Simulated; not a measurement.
Effect of tensor shear ε_xy = −0.72 % on Ti3Al

The reference is Ti₃Al (space group P6_3/mmc, No. 194; a = 5.7553 Å, c = 4.6546 Å). Axes: x lies along a and z along c of the hexagonal cell.

It is then changed as follows: a pure shear with ε_xy = ε_yx = -0.0072; the atoms relax in the strained cell.

Computed with PBE, without spin-orbit coupling, earlier PAW set. Γ-centred 10×10×10 mesh, Fermi–Dirac width 0.05 eV.

The volume per atom remains 16.69 Å³ and the space group becomes P2_1/m (No. 11) (base: P6_3/mmc (No. 194)). The shortest interatomic distance drops by 0.0066 Å to 2.818 Å and the energy increases by 0.5 meV/atom. The pressure (mean of the normal stresses, compression positive) is still 0.0 GPa and the band gap stays zero. The largest internal atomic displacement is 0.017 Å and the stress (xx, yy, zz, yz, xz, xy; compression positive) amounts to (0.0, 0.0, 0.0, 0.0, 0.0, 0.7) GPa (rough).

Final structure:

```
CELL_PARAMETERS angstrom
      5.75530    -0.04144     0.00000
     -2.91354     5.00496     0.00000
      0.00000     0.00000     4.65460
ATOMIC_POSITIONS crystal
  Ti 0.82950 0.66048 0.25000
  Ti 0.17174 0.82891 0.75000
  Ti 0.33615 0.16849 0.25000
  Ti 0.17050 0.33952 0.75000
  Ti 0.82826 0.17109 0.25000
  Ti 0.66385 0.83151 0.75000
  Al 0.33355 0.66669 0.25000
  Al 0.66645 0.33331 0.75000
```

Without a gap, meshes like the base's 10×10×10 leave anisotropic stresses uncertain by several tenths of a GPa, and small strain energies with them. Stability against distortions was not tested. The final runs are not spin-polarised.
